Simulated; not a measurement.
We look at the formation energy of PbI2 (CdI2 type, P-3m1) from the elements. Reaction: 2 I (Cmce) + Pb (fcc) → PbI2 (CdI2 type). The sign is products less reactants. The value is per atom of the solid.

PbI2 (CdI2 type, P-3m1), 3 atoms in the cell, k-point mesh 12×12×6 on the run's own vectors.
```
PbI2
1.0
    4.55852     0.00000     0.00000
   -2.27926     3.94779     0.00000
    0.00000     0.00000     6.97276
Pb I
1 2
Direct
  0.00000   0.00000   0.00000
  0.66667   0.33333   0.72905
  0.33333   0.66667   0.27095
```

I (Cmce), 4 atoms in the cell, k-point mesh 10×10×4 on the run's own vectors. Conventional cell: a = 7.3477 Å, b = 4.4864 Å, c = 9.6503 Å, α = β = γ = 90.00°.

Pb (fcc, Fm-3m), 1 atom in the cell, k-point mesh 20×20×20 on the run's own vectors. Conventional cell: a = b = c = 4.9591 Å, α = β = γ = 90.00°.

All numbers come from an electronic-structure code, plane waves with PAW, the program's default PAW set, cutoff 420 eV, 500 eV for r2SCAN. The structures are at rest with PBE+D3(BJ); other levels are single points on them. HSE06 runs on coarser k-point meshes, mended by the PBE difference between the two meshes. Some cells are metallic or hold partly filled levels, where a hybrid on a coarse mesh is less sure. Neutral cells; Fermi-Dirac smearing of at most 0.10 eV in the solids, energies taken to zero width. The lattices are those relaxed with PBE+D3(BJ), so at other levels the solids can be strained, which adds to the spread. A dispersion term (D3(BJ), or D4 for r2SCAN) was computed beside these levels and is taken off wherever the name lacks it. Nuclei at rest; no vibrational terms. Spin-orbit coupling is left out.

Problem. What value does r2SCAN give?

Solution. -0.77 eV/atom, for 2 I (Cmce) + Pb (fcc) → PbI2 (CdI2 type).

Problem. What do the other levels give, and how wide is the spread?

Solution. 
| Functional | value (eV/atom) | less r2SCAN |
|---|---|---|
| PBE | -0.68 | 0.09 |
| r2SCAN+D4 | -0.76 | 0.01 |
| HSE06 | -0.75 | 0.02 |

The levels span 0.09 eV/atom, from r2SCAN (-0.77) to PBE (-0.68).
